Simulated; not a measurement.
# K under a change: uniaxial strain ε_zz = +1.00 %

Base system: K in the bcc (W type) structure (space group Im-3m, No. 229; a = 5.215 Å; relaxed with 0.05 eV smearing; at the 0.1 eV used here a pressure of 0.010 GPa remains, which also offsets the strained cell's normal stresses). Axes: x, y, z lie along the cube axes.

One thing is altered: the cell is stretched by 1.00 % along z with no lateral relaxation, atoms relaxed at fixed cell.

Computed with an electronic-structure code, PBEsol, PAW, cutoff 420 eV, no spin-orbit coupling. Settings: 18×18×18 k-points, 0.1 eV Fermi–Dirac smearing.

The space group goes from Im-3m (No. 229) to I4/mmm (No. 139) and the energy stays essentially unchanged. The pressure (mean of the normal stresses, compression positive) goes from 0.010 to −0.027 GPa and the band gap stays zero. The stress (xx, yy, zz, yz, xz, xy; compression positive) is (−0.025, −0.025, −0.030, 0.000, 0.000, 0.000) GPa.

Stability against distortions was not tested.
